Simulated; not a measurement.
## A computed series for Ca: thickness series

Start from Ca in the fcc (Cu type) structure (space group Fm-3m, No. 225; a = 5.526 Å). Axes: x, y, z lie along the cube axes.

Free-standing slabs (1 atom(s) a layer) normal to [111] with 15 Å of vacuum; in-plane cell held at bulk.

Method: PBE, PAW, cutoff 420 eV, no spin-orbit coupling, earlier PAW set.

Notes on the quantities. layer's space group: with vacuum; excess energy per area of both faces: slab less bulk energy over the cell's area: twice a surface energy; uncertain by up to 0.08 J/m².

```json
[
 {"case": "base", "layer's space group": "–", "excess energy per area of both faces": "–", "shortest interatomic distance": "3.908 Å"},
 {"case": "1 layer", "layer's space group": "P6/mmm (No. 191)", "excess energy per area of both faces": "–", "shortest interatomic distance": "3.908 Å"},
 {"case": "2 layers", "layer's space group": "P-3m1 (No. 164)", "excess energy per area of both faces": "…", "shortest interatomic distance": "…"},
 {"case": "3 layers", "layer's space group": "P-3m1 (No. 164)", "excess energy per area of both faces": "0.93 J/m²", "shortest interatomic distance": "3.835 Å"},
 {"case": "4 layers", "layer's space group": "P-3m1 (No. 164)", "excess energy per area of both faces": "0.94 J/m²", "shortest interatomic distance": "3.835 Å"},
 {"case": "5 layers", "layer's space group": "P-3m1 (No. 164)", "excess energy per area of both faces": "0.9 J/m²", "shortest interatomic distance": "3.842 Å"},
 {"case": "6 layers", "layer's space group": "P-3m1 (No. 164)", "excess energy per area of both faces": "0.9 J/m²", "shortest interatomic distance": "3.845 Å"},
 {"case": "7 layers", "layer's space group": "P-3m1 (No. 164)", "excess energy per area of both faces": "0.9 J/m²", "shortest interatomic distance": "3.843 Å"}
]
```

Q: Some entries are withheld; estimate them.

A: 
- 2 layers, excess energy per area of both faces: 0.90 J/m²
- 2 layers, shortest interatomic distance: 3.759 Å

Slab and bulk use different k-meshes, which limits the precision of the excess energy. No phonon test of stability was made.
